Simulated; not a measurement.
Band offset of Si/GaP (110) on Si by the potential line-up, from a (110) superlattice of 4 layers of Si and 12 of GaP (Si in the diamond structure, GaP in zinc blende), in-plane lattice that of Si; the cell holds Si8Ga12P12. Offsets are the edge of GaP less that of Si.

Methods: PBE (plane waves to 420 eV, PAW); HSE06 (plane waves to 420 eV, PAW). Geometries and values that name no level are of the first. Spin–orbit coupling is left out; PBE gaps are too small against experiment. Its k-point mesh 6×5×1, Fermi–Dirac width 0.01 eV. HSE06 ran on meshes of its own (5×4×5); its edges and gaps are taken over the mesh and over extra points off it, mostly where PBE has its edges.

```tsv
quantity (eV)	Si	GaP
valence edge over the bulk's mean potential (HSE06)	4.333	3.038
conduction edge over the same (HSE06)	5.494	5.296
```

In the superlattice the mean electrostatic potential energy in GaP lies +0.919 eV against that in Si (PBE). With only 4 layers of Si, this step may still shift with thickness.

Task: Work out the offsets and the type of alignment.

Result: Valence: 3.038 − (4.333) + (+0.919) = -0.38 eV. Conduction: 5.296 − (5.494) + (+0.919) = +0.72 eV. The junction is type I (straddling).
